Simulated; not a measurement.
Defect migration in TiO2 (Pbcn): interstitial Li, charge state +1. Level of theory: PBE, PAW (plane waves to 420 eV).

Settings: 96 host sites, the relaxed PBE lattice, the Γ point alone, smearing 0.01 eV, spin-restricted, no image-charge correction. Energies are static. The charge state is imposed; whether it is stable for some Fermi level was not computed. Sites that were not tried may lie lower.

Barriers: single points on a 2×2×2 k-point mesh shifted by half a step at the bands' geometries.

Relaxed starting cell (atoms counted from 1):

```yaml
crystal:
  lattice:
    - [9.15828, 0.00000, 0.00000]
    - [0.00000, 11.14777, 0.00000]
    - [0.00000, 0.00000, 9.84642]
  atoms:
    - { symbol: Ti, position: [0.25019, 0.33866, 0.37562] }
    - { symbol: Ti, position: [0.24988, 0.33866, 0.87461] }
    - { symbol: Ti, position: [0.24996, 0.83680, 0.38254] }
    - { symbol: Ti, position: [0.25005, 0.83679, 0.86767] }
    - { symbol: Ti, position: [0.75160, 0.34151, 0.37848] }
    - { symbol: Ti, position: [0.74848, 0.34148, 0.87180] }
    - { symbol: Ti, position: [0.75100, 0.83767, 0.37785] }
    - { symbol: Ti, position: [0.74911, 0.83776, 0.87247] }
    - { symbol: Ti, position: [0.25008, 0.16278, 0.12516] }
    - { symbol: Ti, position: [0.25012, 0.15879, 0.62526] }
    - { symbol: Ti, position: [0.24999, 0.65739, 0.12512] }
    - { symbol: Ti, position: [0.25001, 0.65749, 0.62506] }
    - { symbol: Ti, position: [0.75011, 0.17527, 0.12524] }
    - { symbol: Ti, position: [0.75002, 0.16141, 0.62515] }
    - { symbol: Ti, position: [0.74999, 0.66270, 0.12506] }
    - { symbol: Ti, position: [0.75000, 0.66039, 0.62515] }
    - { symbol: Ti, position: [0.00194, 0.41229, 0.12572] }
    - { symbol: Ti, position: [0.00221, 0.41057, 0.62587] }
    - { symbol: Ti, position: [0.01856, 0.90960, 0.12465] }
    - { symbol: Ti, position: [0.99874, 0.91323, 0.62629] }
    - { symbol: Ti, position: [0.49815, 0.41234, 0.12454] }
    - { symbol: Ti, position: [0.49786, 0.41052, 0.62434] }
    - { symbol: Ti, position: [0.48134, 0.90941, 0.12562] }
    - { symbol: Ti, position: [0.50134, 0.91321, 0.62400] }
    - { symbol: Ti, position: [0.99898, 0.08940, 0.37476] }
    - { symbol: Ti, position: [0.99635, 0.09007, 0.87720] }
    - { symbol: Ti, position: [0.99827, 0.58888, 0.37563] }
    - { symbol: Ti, position: [0.99913, 0.58939, 0.87603] }
    - { symbol: Ti, position: [0.50386, 0.09005, 0.37305] }
    - { symbol: Ti, position: [0.50128, 0.08940, 0.87569] }
    - { symbol: Ti, position: [0.50091, 0.58943, 0.37422] }
    - { symbol: Ti, position: [0.50170, 0.58887, 0.87458] }
    - { symbol: O, position: [0.36429, 0.30887, 0.04071] }
    - { symbol: O, position: [0.36397, 0.30884, 0.54040] }
    - { symbol: O, position: [0.36094, 0.80599, 0.03860] }
    - { symbol: O, position: [0.36538, 0.80891, 0.54159] }
    - { symbol: O, position: [0.86355, 0.31302, 0.03954] }
    - { symbol: O, position: [0.86470, 0.30989, 0.54164] }
    - { symbol: O, position: [0.86421, 0.81534, 0.04196] }
    - { symbol: O, position: [0.86465, 0.81017, 0.54149] }
    - { symbol: O, position: [0.13564, 0.18905, 0.45900] }
    - { symbol: O, position: [0.13491, 0.18987, 0.96023] }
    - { symbol: O, position: [0.13697, 0.69000, 0.45958] }
    - { symbol: O, position: [0.13414, 0.68957, 0.96067] }
    - { symbol: O, position: [0.63634, 0.19141, 0.45977] }
    - { symbol: O, position: [0.63366, 0.19256, 0.95894] }
    - { symbol: O, position: [0.63619, 0.69097, 0.45942] }
    - { symbol: O, position: [0.63575, 0.69058, 0.95931] }
    - { symbol: O, position: [0.38551, 0.44019, 0.29018] }
    - { symbol: O, position: [0.38519, 0.43986, 0.79010] }
    - { symbol: O, position: [0.38353, 0.94007, 0.29191] }
    - { symbol: O, position: [0.38639, 0.93972, 0.79055] }
    - { symbol: O, position: [0.88630, 0.44143, 0.29126] }
    - { symbol: O, position: [0.88555, 0.44131, 0.79007] }
    - { symbol: O, position: [0.88399, 0.93847, 0.28631] }
    - { symbol: O, position: [0.88522, 0.94143, 0.79099] }
    - { symbol: O, position: [0.11493, 0.05753, 0.20828] }
    - { symbol: O, position: [0.11280, 0.05974, 0.71002] }
    - { symbol: O, position: [0.11394, 0.55817, 0.21013] }
    - { symbol: O, position: [0.11413, 0.55857, 0.70976] }
    - { symbol: O, position: [0.61890, 0.06283, 0.20805] }
    - { symbol: O, position: [0.61496, 0.05959, 0.71095] }
    - { symbol: O, position: [0.61442, 0.56160, 0.20925] }
    - { symbol: O, position: [0.61417, 0.55998, 0.70994] }
    - { symbol: O, position: [0.11482, 0.43990, 0.46014] }
    - { symbol: O, position: [0.11442, 0.44017, 0.96009] }
    - { symbol: O, position: [0.11353, 0.93985, 0.45971] }
    - { symbol: O, position: [0.11625, 0.94009, 0.95831] }
    - { symbol: O, position: [0.61445, 0.44136, 0.46014] }
    - { symbol: O, position: [0.61359, 0.44137, 0.95897] }
    - { symbol: O, position: [0.61471, 0.94144, 0.45923] }
    - { symbol: O, position: [0.61587, 0.93852, 0.96392] }
    - { symbol: O, position: [0.38502, 0.05754, 0.04203] }
    - { symbol: O, position: [0.38719, 0.05981, 0.54028] }
    - { symbol: O, position: [0.38597, 0.55815, 0.04013] }
    - { symbol: O, position: [0.38584, 0.55860, 0.54046] }
    - { symbol: O, position: [0.88104, 0.06286, 0.04228] }
    - { symbol: O, position: [0.88500, 0.05962, 0.53937] }
    - { symbol: O, position: [0.88546, 0.56161, 0.04096] }
    - { symbol: O, position: [0.88578, 0.56000, 0.54030] }
    - { symbol: O, position: [0.13565, 0.30886, 0.20960] }
    - { symbol: O, position: [0.13603, 0.30887, 0.70984] }
    - { symbol: O, position: [0.13901, 0.80606, 0.21143] }
    - { symbol: O, position: [0.13451, 0.80891, 0.70852] }
    - { symbol: O, position: [0.63654, 0.31305, 0.21072] }
    - { symbol: O, position: [0.63530, 0.30989, 0.70863] }
    - { symbol: O, position: [0.63554, 0.81536, 0.20828] }
    - { symbol: O, position: [0.63535, 0.81015, 0.70867] }
    - { symbol: O, position: [0.36508, 0.18989, 0.29001] }
    - { symbol: O, position: [0.36425, 0.18902, 0.79127] }
    - { symbol: O, position: [0.36579, 0.68961, 0.28948] }
    - { symbol: O, position: [0.36292, 0.68998, 0.79056] }
    - { symbol: O, position: [0.86636, 0.19258, 0.29137] }
    - { symbol: O, position: [0.86357, 0.19138, 0.79055] }
    - { symbol: O, position: [0.86414, 0.69061, 0.29091] }
    - { symbol: O, position: [0.86377, 0.69094, 0.79078] }
    - { symbol: Li, position: [0.74986, 0.94292, 0.12520] }
```
Cell charge +1.

End state 1 differs by these moves (Å; atoms that move under 0.08 Å are left out):

```csv
atom,element,Δx,Δy,Δz
3,Ti,0.00,0.05,-0.08
8,Ti,0.01,-0.15,0.02
10,Ti,0.00,0.05,-0.08
13,Ti,0.01,-0.15,0.02
19,Ti,-0.18,0.01,0.00
23,Ti,0.21,0.00,-0.03
26,Ti,0.21,0.00,-0.03
30,Ti,-0.18,0.01,0.00
39,O,0.02,-0.09,-0.01
46,O,0.02,-0.09,-0.01
87,O,0.01,-0.08,0.01
94,O,0.01,-0.08,0.01
97,Li,0.00,1.27,-2.46
```

Q: Give the forward and backward barriers to end state 1 at the level PBE, PAW.

A: forward 1.10 eV, backward 1.10 eV; at the saddle point atom 97 has neighbours O at 1.70, O at 1.72, O at 2.02 Å. The program found a first-order saddle point.

End state 2 differs by these moves (Å; atoms that move under 0.08 Å are left out):

```csv
atom,element,Δx,Δy,Δz
4,Ti,0.01,0.03,0.08
9,Ti,-0.17,-0.04,0.00
13,Ti,0.17,-0.18,0.00
19,Ti,-0.17,-0.03,0.01
21,Ti,0.01,0.14,0.01
23,Ti,0.17,0.04,-0.01
25,Ti,0.01,-0.03,0.08
26,Ti,0.03,-0.04,-0.09
39,O,0.00,-0.08,-0.02
73,O,0.01,0.09,0.00
77,O,0.07,-0.08,-0.04
97,Li,-2.29,2.79,0.00
```

Q: Predict the forward and backward barriers to end state 2 from PBE, PAW.

A: forward 2.14 eV, backward 2.14 eV; at the saddle point atom 97 has neighbours O at 1.69, O at 1.74, O at 1.75, O at 1.90 Å. The check of the saddle point's order was inconclusive.
